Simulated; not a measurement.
B on the Mg site + O vacancy (B_Mg+V_O) in rock-salt MgO (start: the Mg site; O 2.13 Å away; 64-site cell, 2×2×2 shifted sampling). Level of theory: PBE, PAW (plane waves to 420 eV). Total energies of the localised charge states, counted from that of charge +2, and their image corrections (point charge with alignment); the host's valence-band maximum lies at 7.775 eV on the cells' energy zero and its gap is 4.46 eV.

| charge | moment (μB) | E − E(first) (eV) | correction (eV) |
|---|---|---|---|
| +2 | 1.0 | 0.000 | 0.284 |
| +1 | not spin-polarised | 10.656 | -0.083 |
| 0 | 1.0 | 22.402 | 0.000 |

Problem. Derive the transition levels above the valence-band maximum and say which of them are thermodynamic.

Solution. A level is the Fermi energy at which two charges have equal formation energy: ε(q/q′) = [E(q′) + corr(q′) − E(q) − corr(q)] / (q − q′) − E_VBM.
ε(+2/+1) = [(10.656 + -0.083) − (0.000 + 0.284)] / 1 − 7.775 = 2.51 eV
ε(+1/0) = [(22.402 + 0.000) − (10.656 + -0.083)] / 1 − 7.775 = 4.05 eV
Thermodynamic levels at least 0.1 eV inside the gap: (+2/+1) at 2.51 eV; (+1/0) at 4.05 eV. They hold to tenths of an eV in this cell. Charges with a result: +2, +1, 0, −1. Others weren't obtained, and one of them could lie lower, also by skipping a charge. Charge −1 has its level within 0.1 eV of a band edge or past it. The geometries come from one start. Flagged in the runs: a doubtful potential alignment, a strain field that reaches the edge of the cell.
